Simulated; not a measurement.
Calculation: PBE (plane waves to 420 eV, PAW).

Plane-averaged electrostatic potential energy along the normal, in eV from the Fermi level, for N on the 1x1 (111) surface of fcc Pt, one in a 2x1 cell, started at the site 'hollow Pt-Pt-Pt over Pt at depth 4.6 Å':

(z (Å), V (eV)): (5.20, 5.70); (5.49, 5.70); (5.78, 5.69); (6.07, 5.69); (6.36, 5.69); (6.64, 5.68); (6.93, 5.65); (7.22, 5.60); (7.51, 5.48); (7.80, 5.20); (8.09, 4.55); (8.38, 3.06); (8.67, -0.70); (8.96, -9.43); (9.24, -18.80); (9.53, -23.27); (9.82, -20.44); (10.11, -11.95); (10.40, -2.95); (10.69, 0.27); (10.98, -2.08); (11.27, -10.46); (11.56, -19.46); (11.84, -23.54); (12.13, -20.49); (12.42, -11.99); (12.71, -3.11); (13.00, 0.01); (13.29, -2.42); (13.58, -10.76); (13.87, -19.61); (14.16, -23.50); (14.44, -20.28); (14.73, -11.71); (15.02, -2.89); (15.31, 0.35); (15.60, -1.43); (15.89, -9.08); (16.18, -18.59); (16.47, -23.83); (16.76, -22.34); (17.04, -15.63); (17.33, -8.55); (17.62, -4.32); (17.91, -0.67); (18.20, 3.21); (18.49, 5.19); (18.78, 5.78); (19.07, 6.00); (19.36, 6.09); (19.64, 6.12); (19.93, 6.13); (20.22, 6.13); (20.51, 6.13); (20.80, 6.14); (21.09, 6.14); (21.38, 6.14); (21.67, 6.14); (21.96, 6.14)

Model: 9-atom slab, 6.9 Å thick at the start under the adsorbate (thin: gaps and levels are the slab's own), 6x12x1 mesh, Fermi-Dirac 0.1 eV, dipole correction, 4 atoms held, the rest relaxed; symmetry of the start imposed; no spin, no spin-orbit, no U, no dispersion correction. At the end it is bonded to 3 Pt. In PBE it is, or lies within 0.03 eV of, the lowest of the starts that converged.

**Question.** The surface cell has an area of 13.65 Å². What dipole along the normal does the step between the two vacuum levels imply?

**Answer.** the top vacuum level lies 0.44 eV above the bottom one; p = −ε₀ A ΔV (ε₀ = 0.005526 e/(V·Å)) gives -0.03 e·Å a cell.
